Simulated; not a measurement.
Pressure series in Tl

Base system: Tl in the hcp (Mg type) structure (space group P6_3/mmc, No. 194; a = 3.520 Å, c = 5.602 Å).

Cell and atoms are relaxed at each pressure.

Method: DFT with r2SCAN, PAW potentials and a 500 eV plane-wave cutoff, no spin-orbit coupling.

Candidates:
(a) pressure 3 GPa
(b) pressure 7 GPa
(c) pressure 15 GPa
(d) pressure 100 GPa
(e) pressure −2 GPa

For the base:

The c/a ratio comes out as 1.591.

### Question
Order them by c/a ratio, highest first.

### Answer
(d) pressure 100 GPa (1.646), (c) pressure 15 GPa (1.626), (b) pressure 7 GPa (1.612), (a) pressure 3 GPa (1.603), (e) pressure −2 GPa (1.570)

Load acts through the strain it causes; cell and atoms are relaxed under it. No phonon test of stability was made. Competing high-pressure phases were not computed.
